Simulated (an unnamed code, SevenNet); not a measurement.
For CsCl-type TlI (high-temperature phase), the machine-learned potential SevenNet-l3i5 (trained on PBE and PBE+U data) gives:

* **equilibrium lattice constant a**: 4.270 Å
* **bulk modulus B0**: 17.0 GPa

Question: What does LDA (unnamed code, plane waves, PAW) give for the same quantities?

Answer: 
- lattice constant a: 4.064 Å (shrinks by 4.8 %)
- bulk modulus: 28.3 GPa (rises by 66 %)

Changes are worked out from the printed values.

Unless a cell is named, each level is at its own relaxed cell (SevenNet-l3i5 38.93, LDA 33.55 Å³/atom).

Levels without +SOC leave out spin–orbit coupling, which shifts energies and cells of such heavy elements.

Caveats: the bulk modulus is −V dP/dV from two relaxed cells at ±2 % in volume (LDA). The unnamed code's density-functional and Hartree–Fock values are scalar-relativistic unless marked +SOC, with PAW data made under PBE.
